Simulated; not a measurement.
For rock-salt LaN, revPBE (PAW) gives:

```
Item                  Value
------------------  -------
lattice constant a  5.337 Å
bulk modulus        117 GPa
```

What does r²SCAN (PAW) give for the same quantities?


- lattice constant a: 5.305 Å (shrinks by 0.6 %)
- bulk modulus: 131 GPa (goes up by 12 %)

Changes are worked out from the printed values.

Unless a cell is named, each level is at its own relaxed cell (revPBE 19.01, r²SCAN 18.66 Å³/atom).

The program's density-functional and Hartree–Fock values are scalar-relativistic unless marked +SOC, with PAW data made under PBE.
